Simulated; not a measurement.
The parent structure is IrO2 in the rutile structure (space group P4_2/mnm, No. 136; a = 4.472 Å, c = 3.154 Å).

Levels (PAW): PBEsol (420 eV, spin-orbit coupling left out); r2SCAN (500 eV, no spin-orbit coupling).

The geometry is relaxed with PBEsol.

```
Property           Value
---------------  -------
PBEsol pressure  0.0 GPa
```

With r2SCAN at the same geometry, the pressure goes from zero to 2.9 GPa.

Single points use the geometry relaxed with PBEsol. Their cutoffs differ, which shifts pressures a little. No phonon test of stability was made. No Hubbard U is applied, and correlation can decide whether such a compound is a metal. The final runs are not spin-polarised.
